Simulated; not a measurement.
## Response to strain in MgSe

The reference is MgSe in the rock salt structure (space group Fm-3m, No. 225; a = 5.5080 Å). Axes: x, y, z lie along the cube axes.

Strains are applied to the cell and any free atomic positions relax; under biaxial strain the out-of-plane vector relaxes too.

The values are results of PBE (plane waves to 420 eV, PAW, no SOC), not measurements.

| biaxial strain, plane normal [001], relaxed out of plane (%) | band gap (eV) |
|---|---|
| -3 | 1.64 |
| -2.5 | ? |
| -2 | 1.68 |
| -1.5 | 1.70 |
| -1 | 1.72 |
| -0.5 | 1.75 |
| 0 | 1.77 |

**Question.** Fit E_g = E₀ + Dε (ε in %) to the rows shown and predict the withheld row.

**Answer.** Least squares on the printed values gives E₀ = 1.77 eV, D = 43.7 meV per % of strain (largest residual 0.00 eV); this predicts 1.66 eV, and the run gives 1.66 eV, in agreement.

Whether these cells are dynamically stable was not tested.

The program is an electronic-structure code.
